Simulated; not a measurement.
HfSi (Pnma, No. 62)

All values below come from PBE-D4 (PAW).

Run with plane-wave cutoff 500 eV, scalar-relativistic PAW data made under PBE.

Cell: relaxed at this level.

- equilibrium volume per atom = 16.83 Å³/atom

Spin–orbit coupling is not included.

Computing time: around 10 core-minutes (rough).
